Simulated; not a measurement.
# Worked sum: formation energy of the neutral V_Si in Si (diamond, Fd-3m)

We look at the formation energy of the neutral V_Si in Si (diamond, Fd-3m). Reaction: 215 Si (diamond) → cell A.

A: a supercell of 216 sites of Si (diamond, Fd-3m) with one empty Si site amid 4 Si; spin state with PBE: run without spin.

Setting: static, neutral cells (PAW) whose structures rest at the PBE level. The program runs with its PAW set soft_1. Other levels take these structures. The lattices are those relaxed with PBE, so at other levels the solids can be strained, which adds to the spread. Larger cells are relaxed from a start prepared with the learned potential CHGNet till forces fall under 0.03 eV/Å, which some starts already meet. A dispersion term (D3(BJ), or D4 for r2SCAN) was computed beside these levels and is taken off wherever the name lacks it. Space groups of crystals are read within 0.01 Å. Both cells are sampled at the Γ point only; a denser mesh or a larger cell may move the formation energy by 0.1 eV or more, and with it the share of empty sites severalfold. Cell A has symmetry P-42m within 0.02 Å and got no random move, so less symmetric positions, which may lie lower, weren't tried.

Total energies of the cells in eV, at zero smearing width. They compare only within one column; the weights balance every element.

| cell | atoms | weight | r2SCAN | PBE+D3(BJ) |
|---|---|---|---|---|
| A: Si:V_Si | 215 | +1 | -137392.12154 | -136759.31946 |
| Si (diamond) | 216 | −215/216 | -138035.19924 | -137398.67748 |

r2SCAN: (-137392.12154) − 215/216 × (-138035.19924) = 4.026 eV.

PBE+D3(BJ): (-136759.31946) − 215/216 × (-137398.67748) = 3.253 eV.

What follows from the r2SCAN value: With the reservoirs of the reaction as written, and without entropy terms or charged states, the share of sites that hold the defect in equilibrium is exp(−4.03 eV/k_BT) = 4.9×10^-21 at 1000 K.
